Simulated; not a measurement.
## Ca₂ZnN₂ (I4/mmm, No. 139): properties by level of theory

```
level (code)           equilibrium lattice constant a (Å)  c axis length (Å)
---------------------  ----------------------------------  -----------------
PBE-D4                                     3.558             12.513
r²SCAN                                         …             12.505
r²SCAN-D4                                  3.558             12.480
r²SCAN+rVV10                               3.557             12.478
```

Task: What belongs in the gaps?

Result: 
- r²SCAN, equilibrium lattice constant a (Å): 3.571

The program's density-functional and Hartree–Fock values are scalar-relativistic unless marked +SOC, with PAW data made under PBE.

Computed values are for the static lattice.
